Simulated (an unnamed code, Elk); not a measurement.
An Elk input for a self-consistent single point of Cd2Hg (I4/mmm, 3 atoms in the cell) (DFT, LDA (PW92), all-electron FP-LAPW, Elk's shipped species files, APW+lo basis with extra local orbitals):

```
tasks
  0

xctype
  3

rgkmax
  8.0

gmaxvr
  16.0

nxlo
  2

lorbcnd
  .true.

rmtscf
  0.93

lmaxi
  3

stype
  0

swidth
  0.00999582

scale
  1.889726125

avec
   -1.9855190000    1.9855190000    4.2406670000
    1.9855190000   -1.9855190000    4.2406670000
    1.9855190000    1.9855190000   -4.2406670000

sppath
  './'

atoms
  2   : nspecies
  'Cd.in'   : spfname
  2   : natoms; atposl, bfcmt below
  0.3342100000  0.3342100000  0.0000000000    0.0 0.0 0.0
  0.6657900000  0.6657900000  0.0000000000    0.0 0.0 0.0
  'Hg.in'   : spfname
  1   : natoms; atposl, bfcmt below
  0.0000000000  0.0000000000  0.0000000000    0.0 0.0 0.0

ngridk
  10 10 10
```

Q: Give the unnamed-code input for the same structure, mesh, smearing and functional.

A: One input that does it (others would too):

Unnamed-code input:
```yaml
# Cd2Hg
crystal:
  lattice:
    - [-1.985519, 1.985519, 4.240667]
    - [1.985519, -1.985519, 4.240667]
    - [1.985519, 1.985519, -4.240667]
  atoms:
    - { symbol: Cd, position: [0.334210, 0.334210, 0.000000] }
    - { symbol: Cd, position: [0.665790, 0.665790, 0.000000] }
    - { symbol: Hg, position: [0.000000, 0.000000, 0.000000] }
kpoints:
  mp_grid:
    grid: [10, 10, 10]
hamiltonian:
  xc: lda
  pseudopotentials:
    paw: { folder: ./paw }
    kind: paw
scf:
  occupations:
    method: gaussian
    width: 0.272
output:
  forces: true
  eigenvalues: true
  stress: true
```

Basis, cutoffs, solver keys and any potentials are the target program's own. This input uses DFT, LDA (PW92), plane waves, PAW files made with PBE. LDA parametrisations can differ slightly between programs.

The starting cell comes from a database of computed structures (which also holds hypothetical and non-ambient phases and stackings), without a prior relaxation at this level. Its lattice was rescaled by a random factor within 2.5 % of one.
